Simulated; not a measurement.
Starting geometry of a relaxation of a model of amorphous Fe$_{36}$Si$_{6}$B$_{8}$, as a machine-learned potential (CHGNet) left it. It is a model cell: composition and starting density were chosen by hand, and all elements were melted together.

```
CELL_PARAMETERS angstrom
      8.07428     0.00000     0.00000
      0.00000     8.07428     0.00000
      0.00000     0.00000     8.07428
ATOMIC_POSITIONS crystal
  Fe 0.00739 0.72336 0.97133
  Fe 0.36262 0.92859 0.40239
  Fe 0.67410 0.74935 0.91497
  Fe 0.76720 0.57877 0.15955
  Fe 0.67391 0.54208 0.67420
  Fe 0.52696 0.65953 0.32753
  Fe 0.26497 0.22718 0.99599
  Fe 0.22528 0.81191 0.70478
  Fe 0.55621 0.80999 0.61284
  Fe 0.44206 0.99764 0.87832
  Fe 0.07943 0.34814 0.46100
  Fe 0.13321 0.93019 0.16717
  Fe 0.76002 0.27306 0.11345
  Fe 0.52586 0.45372 0.00568
  Fe 0.00385 0.57446 0.64769
  Fe 0.01192 0.26389 0.82205
  Fe 0.83611 0.01205 0.96625
  Fe 0.04096 0.62516 0.30692
  Fe 0.85209 0.11573 0.59391
  Fe 0.88580 0.83732 0.71287
  Fe 0.80360 0.42029 0.40620
  Fe 0.30454 0.46869 0.21501
  Fe 0.02786 0.39672 0.13089
  Fe 0.48505 0.16430 0.19001
  Fe 0.42362 0.34123 0.74843
  Fe 0.92138 0.12790 0.30330
  Fe 0.84901 0.84282 0.20153
  Fe 0.68587 0.23806 0.82651
  Fe 0.22220 0.12014 0.62903
  Fe 0.19538 0.50669 0.89359
  Fe 0.41663 0.33160 0.45067
  Fe 0.32723 0.73734 0.04273
  Fe 0.52488 0.09738 0.59946
  Fe 0.67068 0.96700 0.38145
  Fe 0.05432 0.88808 0.46139
  Fe 0.28774 0.59748 0.51965
  Si 0.21809 0.16981 0.29812
  Si 0.55851 0.89077 0.13282
  Si 0.84340 0.49101 0.90031
  Si 0.43310 0.63624 0.79406
  Si 0.79585 0.70703 0.46091
  Si 0.11936 0.99146 0.88218
  B  0.57952 0.40291 0.25450
  B  0.85250 0.35892 0.65121
  B  0.65491 0.22176 0.37723
  B  0.01723 0.15514 0.06648
  B  0.19759 0.38579 0.66746
  B  0.26879 0.72494 0.29292
  B  0.64237 0.31430 0.58297
  B  0.67998 0.98166 0.76576
```

The numbers are results of PBE, scalar-relativistic without spin-orbit coupling (plane waves to 420 eV, PAW), not measurements. Sampling: one k-point at (1/4, 1/4, 1/4); Fermi-Dirac width 0.1 eV; collinear spin, started from moments on atoms; no Hubbard U, moments started parallel, and no other order was tried (at the end a net moment of 68.7 μB: a ferromagnet with all iron moments parallel and small induced moments the other way on silicon). One k-point is coarse where levels lie close to the Fermi energy, as here: forces can move by some tenths of an eV/Å on a denser mesh. The cell may change its volume and shape.

Neighbours within Fe-Fe 3.26 Å, Fe-Si 2.88 Å, Fe-B 2.64 Å, Si-Si 2.66 Å, Si-B 2.34 Å, B-B 2.08 Å count as bonded.

Q: What does the relaxation do?

A: The energy falls by 30 meV/atom in 14 steps, and the largest force component goes from 0.55 to 0.020 eV/Å. The calculation finished and met its thresholds. The volume changes by +0.2 %, to 527.5 Å³ (the energy change holds a step of up to some meV/atom where a fresh plane-wave basis is taken at the new cell). Stress components of up to 0.0 GPa stay. Mean coordination at one set of cut-offs (metal atoms count anions alone where O, N, F or Cl are present): Fe 13.61 to 14.03, Si 10.17 to 10.33, B 8.62 to 8.62.

Q: Which 12 atoms move most, and how (Å, apart from the cell's own change and a common shift)?

A: 
| atom | dx | dy | dz |
|---|---|---|---|
| Fe12 | 0.44 | 0.07 | 0.00 |
| B48 | 0.29 | 0.01 | -0.11 |
| Fe29 | -0.28 | -0.02 | -0.08 |
| Fe27 | 0.12 | 0.22 | -0.14 |
| Fe17 | -0.16 | 0.02 | -0.20 |
| Si37 | 0.07 | 0.00 | 0.25 |
| Fe25 | -0.18 | -0.12 | 0.12 |
| Fe33 | -0.20 | -0.10 | 0.08 |
| Fe10 | -0.08 | 0.13 | 0.18 |
| B46 | -0.14 | -0.17 | 0.07 |
| Fe7 | -0.11 | 0.01 | 0.19 |
| Fe18 | 0.13 | 0.12 | -0.12 |
